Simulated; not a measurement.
```xyz
20
Lattice="3.8493 0.0000 0.0000 0.0000 3.8493 0.0000 0.0000 0.0000 28.1245" Properties=species:S:1:pos:R:3 pbc="T T T"
Zn     0.0000     0.0000     0.0562
S      1.9246     0.0000     1.4185
Zn     1.9246     1.9246     2.7806
S      0.0000     1.9246     4.1410
Zn     0.0000     0.0000     5.5015
S      1.9246     0.0000     6.8622
Zn     1.9246     1.9246     8.2228
S      0.0000     1.9246     9.5835
Zn     0.0000     0.0000    10.9442
S      1.9246     0.0000    12.3049
Zn     1.9246     1.9246    13.6655
S      0.0000     1.9246    15.0260
Zn     0.0000     0.0000    16.3864
S      1.9246     0.0000    17.7486
Zn     1.9246     1.9246    19.1108
Se     0.0000     1.9246    20.6235
Zn     0.0000     0.0000    22.1335
Se     1.9246     0.0000    23.6458
Zn     1.9246     1.9246    25.1581
Se     0.0000     1.9246    26.6681
```

Calculation: PBE (plane waves to 420 eV, PAW). Spin–orbit coupling is left out; PBE gaps are too small against experiment. Its k-point mesh 6×6×1, Fermi–Dirac width 0.01 eV.

Q: This cell holds two materials in layers. Name them, and give its gap.

A: A (001) superlattice of 7 double layers of ZnS and 3 of ZnSe (both in the zinc blende type), in-plane lattice that of ZnS; the cell holds Zn10S7Se3.
The strain of bulk ZnSe held on this lattice, in plane and along the normal comes out as -5.04 %, then +5.54 % and the PBE gap of the superlattice over the mesh and listed points off it is 1.50 eV.
